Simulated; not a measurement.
A structure of (Hf,Ta)O(O,N) alloy cell HfTaNO3 (baddeleyite start) off equilibrium:

```yaml
crystal:
  lattice:
    - [4.21640, -0.00016, 5.22450]
    - [-5.09905, 5.14615, 0.00223]
    - [-5.09620, -5.14332, 0.00025]
  atoms:
    - { symbol: Ta, position: [0.71835, 0.94967, 0.49057] }
    - { symbol: Hf, position: [0.70792, 0.44797, 0.98505] }
    - { symbol: Hf, position: [0.28844, 0.55317, 0.01134] }
    - { symbol: Ta, position: [0.27880, 0.06351, 0.50797] }
    - { symbol: Hf, position: [0.79580, 0.02224, 0.06096] }
    - { symbol: Ta, position: [0.78920, 0.50833, 0.56471] }
    - { symbol: Ta, position: [0.20502, 0.48121, 0.43927] }
    - { symbol: Hf, position: [0.20791, 0.97947, 0.94397] }
    - { symbol: N, position: [0.97502, 0.13157, 0.40727] }
    - { symbol: N, position: [0.97057, 0.63216, 0.87472] }
    - { symbol: N, position: [0.03516, 0.37293, 0.12753] }
    - { symbol: O, position: [0.02886, 0.85954, 0.60088] }
    - { symbol: O, position: [0.55049, 0.62991, 0.37939] }
    - { symbol: O, position: [0.51369, 0.09825, 0.85378] }
    - { symbol: O, position: [0.48147, 0.89824, 0.14844] }
    - { symbol: N, position: [0.46455, 0.38248, 0.61292] }
    - { symbol: O, position: [0.34804, 0.80317, 0.47375] }
    - { symbol: O, position: [0.34559, 0.30226, 0.97425] }
    - { symbol: O, position: [0.65216, 0.69993, 0.02329] }
    - { symbol: O, position: [0.65177, 0.18953, 0.52392] }
    - { symbol: O, position: [0.14043, 0.51505, 0.68355] }
    - { symbol: O, position: [0.15623, 0.02116, 0.20363] }
    - { symbol: O, position: [0.85003, 0.97961, 0.79538] }
    - { symbol: O, position: [0.84450, 0.47866, 0.31344] }
```

Computed with r2SCAN (plane waves to 500 eV, PAW). Spin–orbit coupling is left out; the runs are not spin-polarised. Its k-point mesh 4×4×4, Fermi–Dirac width 0.01 eV.

Task: What forces act on the atoms (eV/Å, in the order given), and what is the pressure?

Result: 
```
atom      Fx      Fy      Fz
----  ------  ------  ------
Ta1   -0.044  -0.088   0.032
Hf2    0.224  -0.086   0.494
Hf3   -0.212   0.085  -0.350
Ta4    0.239  -0.308   0.039
Hf5   -0.406  -0.003  -0.216
Ta6   -0.217  -0.068   0.171
Ta7   -0.042   0.650  -0.274
Hf8    0.189  -0.018   0.235
N9    -0.034  -0.125   0.269
N10    0.074   0.134  -0.086
N11    0.067  -0.190   0.097
O12   -0.133   0.163  -0.235
O13    0.010  -0.273  -0.050
O14    0.095   0.050  -0.170
O15   -0.022   0.047   0.155
N16    0.199   0.210   0.093
O17   -0.179   0.021   0.048
O18   -0.004  -0.085  -0.068
O19    0.064   0.065  -0.011
O20   -0.051  -0.004  -0.223
O21    0.348   0.002  -0.094
O22    0.077  -0.091   0.053
O23    0.035   0.208  -0.022
O24   -0.277  -0.296   0.112
```

Pressure: -5.39 GPa.
